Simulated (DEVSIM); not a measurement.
Structure: TiN/HfO2/n-GaAs capacitor, at 300 K.

Layer 1 from the left is HfO2, thickness (nm) 6.50. Layer 2 from the left is GaAs, thickness (nm) 1400, Nd (cm⁻³) 2.2e17.

Metal gate on the left, work function 4.7 eV. Fixed charge at the semiconductor interface -2e11 cm⁻² (in units of +e); interface traps 1e10 cm⁻² eV⁻¹, uniform in energy, neutral level at 0.3 of the gap above the valence band.

Constants are typed, rounded textbook-type inputs, not results; the design itself was drawn at random and stands for no fabricated device. Values at 300 K.

HfO2: gap (eV) 5.7, affinity (eV) 2.5, permittivity 22. GaAs: gap (eV) 1.424, affinity (eV) 4.07, permittivity 12.9, Nc (cm⁻³) 4.7e17, Nv (cm⁻³) 9e18.

Model (solved in DEVSIM): 1D Poisson equation in equilibrium, Boltzmann statistics, complete ionisation; no quantum confinement or tunnelling. Metal contacts follow the ideal Schottky-Mott rule: no Fermi-level pinning, no interface dipoles.

**Question.** What does the simulation give for the minimum of the low-frequency capacitance, the threshold voltage (band bending 2φF)?

**Answer.** minimum of the low-frequency capacitance 0.129 μF/cm²; threshold voltage (band bending 2φF) -0.80 V.
